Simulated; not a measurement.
Consider SiC in the wurtzite structure (space group P6_3mc, No. 186; a = 3.075 Å, c = 5.049 Å).

Computed with r2SCAN, PAW, 500 eV (without spin-orbit coupling), earlier PAW set.

Base values:

Volume per atom: 10.34 Å³

It is then changed as follows: Al takes the place of Si on all its sites, then cell and atoms are relaxed.

Tabulated Pauling electronegativity and covalent radius: Si 1.90, 1.11 Å; Al 1.61, 1.21 Å.

Problem. What happens to the volume per atom?

Solution. The volume per atom goes up by 1.026 Å³ to 11.36 Å³.

Whether these cells are dynamically stable was not tested. As relaxed here, AlC is a hypothetical phase, not in the database extracts checked. All final runs are without spin polarisation. AlC (to P6_3/mmc) changed shape or symmetry markedly on relaxing and may have left the parent's structure type.
